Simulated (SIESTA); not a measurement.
A self-consistent single point of TiP (P6_3/mmc, 4 atoms in the cell) with SIESTA.

Computed with SIESTA with LDA PW92, numerical atomic orbitals TZP, PseudoDojo LDA standard norm-conserving potentials (rewritten from UPF to PSML).

```xyz
4
Lattice="4.2339 0.0000 0.0000 -2.1170 3.6667 0.0000 0.0000 0.0000 4.8709" Properties=species:S:1:pos:R:3 pbc="T T T"
Ti     2.1170     1.2222     3.6532
Ti     0.0000     2.4445     1.2177
P      0.0000     2.4445     3.6532
P      2.1170     1.2222     1.2177
```

Reference input (self-consistent single point, DFT, GGA PBEsol, numerical atomic orbitals TZP, PseudoDojo PBEsol standard norm-conserving potentials (rewritten from UPF to PSML)): XC.functional = GGA; XC.authors = PBEsol; potentials = PseudoDojo PBEsol standard; PAO.BasisSize = TZP; PAO.EnergyShift = 0.01 Ry; MeshCutoff = 400 Ry; kgrid.MonkhorstPack = 9 9 7; OccupationFunction = FD; ElectronicTemperature = 100 meV; MaxSCFIterations = 150; SCF.Mixer.Method = Pulay; SCF.Mixer.Weight = 0.1. This run's input differs from it in these lines:

```diff
@@ -1,2 +1,2 @@
-# files in the folder: Ti.psml P.psml (PseudoDojo PBEsol standard)
+# files in the folder: Ti.psml P.psml (PseudoDojo LDA standard)
 SystemName  TiP
@@ -24,4 +24,4 @@
 
-XC.functional                GGA
-XC.authors                   PBEsol
+XC.functional                LDA
+XC.authors                   PW92
 PAO.BasisSize                TZP
```

Output (repeated stretches shortened):

```
        iscf     Eharris(eV)        E_KS(eV)     FreeEng(eV)     dDmax    Ef(eV) dHmax(eV)
   scf:    1    -3585.898733    -3604.617680    -3604.718334  1.712963 -3.864610  9.271813
   scf:    2    -3610.576152    -3607.844317    -3607.949299  0.045622 -4.215246  6.141121
   scf:    3    -3609.995995    -3610.208304    -3610.327818  0.104365 -4.996084  0.806460
   scf:    4    -3609.695512    -3610.133886    -3610.246524  0.028100 -4.723881  1.692850
   scf:    5    -3610.084797    -3610.261052    -3610.378968  0.055047 -5.009175  0.815351
   scf:    6    -3610.328624    -3610.300736    -3610.417407  0.006384 -4.947717  0.344093
   scf:    7    -3610.305657    -3610.309596    -3610.424954  0.005585 -4.883873  0.135110
   scf:    8    -3610.309464    -3610.310276    -3610.426128  0.002221 -4.905103  0.033433
mix: Pulay -- inversion failed, > SVD [rank/size] 5 / 7
   scf:    9    -3610.310291    -3610.310283    -3610.426129  0.000045 -4.904908  0.032915
   scf:   10    -3610.310562    -3610.310448    -3610.426203  0.000431 -4.901012  0.001566
   scf:   11    -3610.310453    -3610.310451    -3610.426203  0.000011 -4.900926  0.000902
SCF Convergence by DM+H criterion
max |DM_out - DM_in|         :     0.0000113655
max |H_out - H_in|      (eV) :     0.0009016555
SCF cycle converged after 11 iterations

Using DM_out to compute the final energy and forces

siesta: E_KS(eV) =            -3610.3105

siesta: E_KS - E_eggbox =     -3610.3105

siesta: Atomic forces (eV/Ang):
     1   -0.000034    0.000019   -0.000000
     2    0.000034   -0.000019   -0.000000
     3    0.000033   -0.000018    0.000000
     4   -0.000033    0.000018    0.000000
   Tot    0.000000   -0.000000   -0.000000
   Max    0.000034
   Res    0.000022    sqrt( Sum f_i^2 / 3N )
   Max    0.000034    constrained

Stress tensor Voigt[x,y,z,yz,xz,xy] (kbar):       68.51       68.51       88.90        0.00        0.00       -0.00
(Free)E + p*V (eV/cell)    -3613.9805
   [... lines left out ...]
siesta: FreeEng =     -3610.426203
   [... lines left out ...]
siesta:     0.042761   -0.000001   -0.000000
siesta:    -0.000001    0.042760    0.000000
siesta:     0.000000    0.000000    0.055490

siesta: Cell volume =         75.617953 Ang**3

siesta: Pressure (static):
siesta:                Solid            Molecule  Units
siesta:          -0.00051193         -0.00051192  Ry/Bohr**3
siesta:          -0.04700341         -0.04700258  eV/Ang**3
siesta:         -75.30775724        -75.30642904  kBar
```

The run converged in 11 iterations. Against the reference run the pressure goes from -4.73 to -7.53 GPa.

The starting cell comes from a database of computed structures, without a prior relaxation at this level. It is a hypothetical phase of flat Ti–P honeycomb layers, not the known TiAs-type TiP, which has the same space group but a larger cell. Spin polarisation is off, so a magnetic state, if there is one, cannot be reached. Values carry the incompleteness of an atom-centred basis. With a pressure of about -8 GPa the cell is away from its equilibrium volume at this level.

Cost on one core of a shared machine: roughly 60 s.
